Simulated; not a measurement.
An input (PBE, PAW, cutoff 420 eV, spin-orbit coupling left out):

Input:
```yaml
crystal:
  lattice:
    - [0, 3.0797987744, 2.9796814768]
    - [2.9796814768, 0, 2.9796814768]
    - [2.9796814768, 3.0797987744, 0]
  atoms:
    - { symbol: P, position: [0.25, 0.25, 0.25] }
    - { symbol: In, position: [0, 0, 0] }
basis: { ecutwfc: 420, ecutrho_ratio: 4, xc_grid: 2, fft_grid_basis: typed }
kpoints: { mp_grid: { grid: [10, 10, 10] } }
hamiltonian:
  xc: pbe
  dispersion: none
  pseudopotentials: { kind: paw }
scf: { occupations: { method: fermi_dirac, width: 0.05 }, convergence: { dr2_threshold: 0.0000000002 } }
relax: { f_tol: 0.005, max_steps: 50 }
output: { forces: true, stress: true }
checkpoint: { write: state.ck, write_every: 1000 }
```

Problem. Which symmetry and how many k-points will the program report, and about how many plane waves at Γ?

Solution. Space group I-4m2 (ITA 119) with 8 operations, k-points 102 of 1000, and 1063 plane waves at Γ.

Problem. And the final pressure?

Solution. -1.83 GPa (compression positive).

The cells carry an imposed strain or load. Whether these cells are dynamically stable was not tested. The cell was made from InP in the zinc blende structure (space group F-43m, No. 216) by this change: uniaxial strain ε_yy = +3.36 %.
